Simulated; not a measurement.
Unnamed-code run on Al2O3 (C2/m, 10 atoms in the cell): self-consistent single point.

Method: r2SCAN, default PAW files made with PBE (plane waves; the unnamed code).

```yaml
crystal:
  lattice:
    - [5.89750, -1.45500, 0.00000]
    - [5.89750, 1.45500, 0.00000]
    - [-1.33984, 0.00000, 5.45898]
  atoms:
    - { symbol: O, position: [0.16268, 0.16268, 0.12276] }
    - { symbol: O, position: [0.83732, 0.83732, 0.87724] }
    - { symbol: O, position: [0.48945, 0.48945, 0.26127] }
    - { symbol: O, position: [0.51055, 0.51055, 0.73873] }
    - { symbol: O, position: [0.82995, 0.82995, 0.43863] }
    - { symbol: O, position: [0.17005, 0.17005, 0.56137] }
    - { symbol: Al, position: [0.10134, 0.10134, 0.79440] }
    - { symbol: Al, position: [0.89866, 0.89866, 0.20560] }
    - { symbol: Al, position: [0.35235, 0.35235, 0.68739] }
    - { symbol: Al, position: [0.64765, 0.64765, 0.31261] }
```

Reference input (self-consistent single point, DFT, r2SCAN, plane waves, default PAW files made with PBE): basis.ecutwfc = 500 eV; kpoints.mp_grid.grid = 7 7 4; kpoints.mp_grid.shift = 0.5 0.5 0.5; hamiltonian.xc = r2scan; hamiltonian.pseudopotentials = {kind: paw} (the program's default PAW files); scf.occupations.method = cold; scf.occupations.width = 0.136 eV. This run's input differs from it in these lines:

Unnamed-code input:
```diff
@@ -18,3 +18,3 @@
 basis:
-  ecutwfc: 500.0
+  ecutwfc: 750.0
 kpoints:
```

Log, with long lists cut:

```
SCF iter   1: F=—  HF=-5589.519708 eV  |F-HF|=—  |Δ(HF+E_count)|=         —  Δρ=8.67e-3  dr2=6.60e-2  dr2_τ=6.27e-1  ethr=1.77e-3  ⟨swp⟩=8.1  Hψ=10368  notcnv=0  defer=16
all-band conjugate gradients solve this SCF's bands
preconditioner: auto → Resta (q_TF=auto, 2.441 Å⁻¹)
SCF iter   2: F=—  HF=-5589.917021 eV  |F-HF|=—  |Δ(HF+E_count)|=   3.97e-1  S|Δr|=    0.00e0  Δρ=5.58e-3  dr2=1.97e-2  dr2_τ=1.25e-3  ethr=1.38e-4  ⟨swp⟩=2.0  Hψ=4058  notcnv=0  defer=198
   [... lines left out ...]
SCF iter   5: F=—  HF=-5589.913483 eV  |F-HF|=—  |Δ(HF+E_count)|=   2.42e-5  S|Δr|=    0.00e0  Δρ=1.15e-4  dr2=9.88e-6  dr2_τ=1.58e-6  ethr=2.25e-7  ⟨swp⟩=2.0  Hψ=2849  notcnv=0  defer=198
SCF iter   6: F=—  HF=-5589.913496 eV  |F-HF|=—  |Δ(HF+E_count)|=   1.31e-5  S|Δr|=    0.00e0  Δρ=3.75e-5  dr2=1.11e-6  dr2_τ=6.71e-8  ethr=2.06e-8  ⟨swp⟩=2.2  Hψ=2823  notcnv=0  defer=198
SCF iter   7: F=-5589.913496 eV  HF=-5589.913496 eV  |F-HF|=2.78e-8  |Δ(HF+E_count)|=   4.50e-8  S|Δr|=    0.00e0  Δρ=8.61e-6  dr2=5.68e-8  dr2_τ=6.45e-9  ethr=2.08e-10  ⟨swp⟩=10.2  Hψ=10293  notcnv=0
SCF 1 converged in 7 iterations: F = -5589.913496 eV  dr2 = 5.68e-8
Stability not checked (fill_not_monotonic)
Free energy (F): -5589.913496 eV
Internal energy: -5589.913496 eV  (E = F + TS)
E sigma→0 (E₀):  -5589.913496 eV
Fermi energy:    9.300208 eV
--- Forces (eV/Å), atoms counted from 1 ---
  atom   1  O      0.11035621     0.00000000    -1.88897063
  atom   2  O     -0.11035621     0.00000000     1.88897063
  atom   3  O     -0.62485402     0.00000000    -0.95749696
  atom   4  O      0.62485402     0.00000000     0.95749696
  atom   5  O     -1.28230619     0.00000000     0.71940715
   [... lines left out ...]
  atom  10  Al     0.76354545     0.00000000     1.34031734
--- Stress (GPa, compression-positive) ---
        2.189500       0.000000      -8.586137
        0.000000      -2.239085       0.000000
       -8.586619       0.000000       3.993584
  P = ⅓ Tr σ = 1.3147 GPa (13.147 kbar)
  The stress holds the Pulay correction. Without it, at fixed plane waves, as pw.x and ABINIT print it: P = 1.3015 GPa
```

The run converged in 7 iterations. Against the reference run the free energy falls by 2.7 meV/atom, the pressure moves little (1.35 to 1.31 GPa), the largest force moves little (2.246 to 2.247 eV/Å) and the gap on the mesh stays at 5.592 eV.

The starting cell comes from a database of published, mostly measured structures (it also holds non-ambient and calculated ones), without a prior relaxation at this level. Forces in this geometry exceed 1 eV/Å. The unnamed code's pressure includes its estimate of the finite-basis (Pulay) stress. The shifted mesh does not hold Γ, so a gap read on it misses any band edge there.

Cost on one core of a shared machine: roughly 40 s.
